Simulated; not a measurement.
Consider a periodic stack without vacuum, Ti3AlC (1 1 1) on alpha cristobalite (1 0 1) (film strained to the substrate, started from cuts of the bulks and a machine-learned relaxation): substrate slab Si32O64, film Ti27Al9C12, surface cells [[-1, 1], [-1, -1]] and [[1, 1], [-2, 1]], film strained by -1.5 and -0.7 %, outermost planes OSi/OSi and C/C as cut, which need not be the usual terminations and can put a slab off its formula. Its start:

```xyz
144
Lattice="10.1026 0.0001 0.0796 -4.9875 8.7855 -0.0831 0.4304 1.7038 25.1933" Properties=species:S:1:pos:R:3 pbc="T T T"
Si     1.1500     3.3745     1.1404
Si     6.0332     6.8633     1.1639
Si     8.5669     3.3360     0.5215
Si    -0.2236     7.0362     0.2654
Si     7.4261     3.4217     3.5697
Si    -0.1054     7.6859     3.4556
Si     4.6370     7.2451     3.8141
Si     2.0334     2.8722     4.0003
O      1.4782     2.3409    -0.1886
O      5.5681     5.5663     0.1672
O     -1.7009     4.5444     4.1362
O      0.9898     8.8136     3.8695
O      7.7370     3.3755     1.9697
O      0.0667     7.3590     1.8536
O      0.9801    -0.7431    -0.0598
O      2.0725     4.8102     0.6218
O     -0.6428     8.5024    -0.5027
O      5.8597     2.2404    -0.0044
O      2.1499     2.9434     2.3789
O      4.8031     7.3164     2.1856
O      4.1429     5.7606     4.2418
O      1.5960     1.3557     4.3734
O      5.8820     3.8249     3.8423
O     -1.5846     8.3033     3.6809
Si    -0.3132     4.8993     4.8932
Si     7.3034     0.5047     4.7611
Si     4.6719     4.3292     4.7977
Si    -2.8458     8.6517     4.6313
Si     4.9322     4.8713     7.8844
Si    -2.6256     9.0928     7.6896
Si     1.9994     8.9718     7.8690
Si    -0.4212     4.4716     8.0744
O      0.8591     3.8702     4.4797
O      3.5513     8.3043     4.3477
O      6.0563     5.9050     8.4396
O      3.3534     1.5695     8.0226
O      5.2143     4.4672     6.3314
O     -2.4080     8.5722     6.1807
O      7.7327     1.9942     4.2828
O      0.1179     6.3992     4.4303
O     -4.0146     7.5549     4.3944
O      3.4434     3.2601     4.7202
O     -0.5388     4.8002     6.4923
O      7.0309     0.5239     6.3639
O      1.5825     7.4098     8.0812
O     -0.7099     2.9057     8.3883
O      3.4947     5.6144     7.9287
O      0.8336     0.7962     7.9721
Si    -2.7127     6.3819     9.1642
Si     4.5631     1.9773     9.0233
Si     2.1621     6.0389     8.7400
Si     9.7217     1.3859     8.9403
Si     2.2928     6.2021    11.8997
Si    -0.0944     1.7672    11.9809
Si     4.5772     1.4982    12.0590
Si     7.0380     6.0703    12.3962
O     -1.5174     5.3342     8.8840
O      5.8841     1.1063     8.6906
O      3.1951     7.3799    12.5517
O      1.1871     2.6419    12.4326
O      2.5239     6.2519    10.3015
O      0.0382     1.2912    10.4323
O      4.9271     3.5489     8.8308
O     -2.2643     7.8666     8.6851
O      3.4369     9.2359     8.5798
O      1.0670     4.8482     8.6047
O      7.1459     6.4882    10.8360
O      4.0401     1.6889    10.5361
O     -0.5745     8.7520    12.4615
O      6.7682     4.4680    12.4465
O      0.7230     6.4468    12.2204
O      8.6922     2.7082    12.1406
Si     4.5215     7.7821    13.3968
Si     2.4023     3.3608    13.2262
Si    -0.3130     7.2991    13.1339
Si     7.1979     2.9226    12.6929
Si     0.6779     7.8551    16.1563
Si     6.7232     3.7081    15.3783
Si     1.8551     3.1012    16.3673
Si     3.8576     7.3512    16.5343
O      5.7668     6.8146    13.0533
O      3.7371     2.4329    13.0971
O      0.7087     9.4567    16.3872
O      8.0692     3.6851    16.4574
O      0.3407     7.4438    14.6146
O      7.1547     2.5773    14.2848
O      2.7523     4.7647    12.4937
O      4.8971     9.3107    13.0120
O      6.1535     1.9051    11.9979
O     -1.7241     6.4806    13.1535
O      4.1791     7.6609    14.9767
O      2.0496     3.6444    14.8119
O      1.6625     1.3530    16.0894
O      4.4921     5.8170    16.9502
O     -0.6137     7.2443    17.0866
O      5.4581     3.3428    16.3646
Ti    -2.2639     5.4960    18.9809
Ti     3.0724     8.3857    18.7459
Ti     3.2196     2.4735    18.4931
Ti     0.5803     6.7189    18.6121
Ti    -4.4729     9.8604    18.2248
Ti     5.4790     4.3788    17.9337
Ti    -1.8218     8.2916    18.2634
Ti     8.0319     2.6002    19.0100
Ti     2.9737     5.4330    18.2857
Al     5.7320     7.1323    18.6416
Al     0.8018     9.9462    18.1022
Al     0.5024     3.9060    18.6268
C      2.0978     7.0838    17.1022
C     -2.6518     9.7071    17.1494
C      7.7528     4.2087    17.6507
Ti     5.0531     5.5659    20.7578
Ti    -0.0080     8.6165    20.5886
Ti     0.0412     2.3768    21.0684
Ti    -2.5227     7.3352    21.3429
Ti     2.5520     9.8538    21.2066
Ti     2.4205     4.0210    20.8751
Ti     5.0832     8.4365    21.0882
Ti     5.1036     2.7115    20.6744
Ti    -0.2343     5.4760    21.1741
Al     2.3554     6.8514    20.9291
Al    -2.4722     9.9272    20.4756
Al     7.4470     3.9287    21.3393
C     -1.0835     6.9718    19.8575
C      4.1404     9.8106    19.7832
C      4.0691     4.1616    19.4714
Ti     1.4221     5.2834    23.4975
Ti     6.2797     8.2588    23.7178
Ti     6.2717     2.3403    23.7691
Ti     3.8916     6.8839    23.3447
Ti    -1.2279     9.8450    22.9463
Ti     8.9929     3.7121    23.5059
Ti     1.3367     8.1073    23.2590
Ti     1.3631     2.4514    23.7984
Ti     6.4906     5.3698    23.6440
Al    -1.0567     6.7981    23.6828
Al     3.8863     9.7432    23.4598
Al     4.0543     4.0694    22.9740
C      5.7041     6.7740    22.3282
C      0.6421     9.9543    22.0627
C      0.7111     3.8839    22.2824
C      2.1036     7.0999    24.6789
C     -3.5245     9.6506    22.1374
C      7.5633     3.8018    24.7904
```

The start was prepared with a machine-learned potential, and the result is one local minimum, with the in-plane cell held and forces under 0.04 eV/Å; the film can end far from its bulk form.

These are PBE (plane waves to 420 eV, PAW) values and carry that method's errors. Spin–orbit coupling is left out; the runs are not spin-polarised; PBE gaps are too small against experiment. Its k-point mesh 3×3×1, Fermi–Dirac width 0.05 eV.

Q: Predict the relaxed interface.

A: 
- interface area = 88.8 Å²
- period = 24.83 Å
- gaps between the outermost planes at the two interfaces = -0.70 and -0.11 Å
- O–Ti contacts across the interfaces within 1.22 times the sum of covalent radii = 21, mean 2.12 Å
- Si–Ti contacts across the interfaces within 1.22 times the sum of covalent radii = 13, mean 2.72 Å
- C–O contacts across the interfaces within 1.22 times the sum of covalent radii = 4, mean 1.36 Å
- Al–O contacts across the interfaces within 1.22 times the sum of covalent radii = 3, mean 1.92 Å
